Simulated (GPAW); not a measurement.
## A worked fit of the energy against the vacuum, with one run withheld: a (110) slab of SiC (cut from a parent of space group no. 216; 8 atoms in the cell)

```
CSi
1.0
    4.38180     0.00000     0.00000
    0.00000     3.09840     0.00000
    0.00000     0.00000    34.64758
C Si
4 4
Direct
  0.25000   0.75000   0.43293
  0.75000   0.25000   0.47764
  0.25000   0.75000   0.52236
  0.75000   0.25000   0.56707
  0.00000   0.75000   0.47764
  0.50000   0.25000   0.43293
  0.00000   0.75000   0.56707
  0.50000   0.25000   0.52236
```

Method: LDA (Perdew-Wang 92), GPAW PAW datasets LDA (gpaw-data 1.0.1) (plane waves; GPAW 25.7.0).

Base settings: mode = pw; ecut = 900 eV; xc = LDA; kpts = 3 4 1; mesh shift (steps) = 0 0 0; occupations.name = fermi-dirac; occupations.width = 0.05 eV; nbands = -14; symmetry.symmorphic = false; symmetry.tolerance = 0.0005. In these runs: nbands = -6; convergence.bands = -4.

The last step of the ladder, which sets the zero, is vacuum between outermost atoms (Å) = 30.0.

The starting cell has typed, rounded lattice constants, without a prior relaxation at this level. The slab is cut from that crystal, and its faces are unrelaxed. Its lattice was rescaled by up to half a per cent. Spin polarisation is off, though cut faces can carry moments; a gap of a slab can lie between surface states. Forces in the cell shown exceed 1 eV/Å.

The differences are negative here: closer images bind.

An empirical form: the interaction of two facing surfaces decays exponentially with the gap, by the tails of the wave functions or, on ionic faces, by the in-plane pattern of charges: ln|ΔF| = a + b·d. One k-point is taken across the vacuum.

```
vacuum (Å)  size of F less the last step's (meV/atom)  ln of it
----------  -----------------------------------------  --------
4.0                                              7.55     2.022
5.0                                                 ?         ?
6.0                                              1.13     0.122
7.0                                              0.40    -0.916
8.0                                              0.11    -2.207
```

Question: Fit the line to the 4 rows given and predict the withheld one.

Answer: Means: x̄ = 6.2500, ȳ = -0.24475. Σ(x − x̄)(y − ȳ) = -9.129 and Σ(x − x̄)² = 8.750, so b = -1.043 and a = ȳ − b·x̄ = 6.2740; the decay length is 0.96 Å. The largest residual of the fitted rows is 0.14. At x = 5.0 the line gives 1.059, that is 2.88 meV/atom. The run gave 2.80 meV/atom, a miss of 0.08 meV/atom (3 %). The table is a window of a longer ladder. The rows were chosen because the form fits them, the withheld one included, so this shows the method and is no test of the form.

Left out of this page: 7 runs of the series outside the window shown, repeating another row's setting, or not comparable.
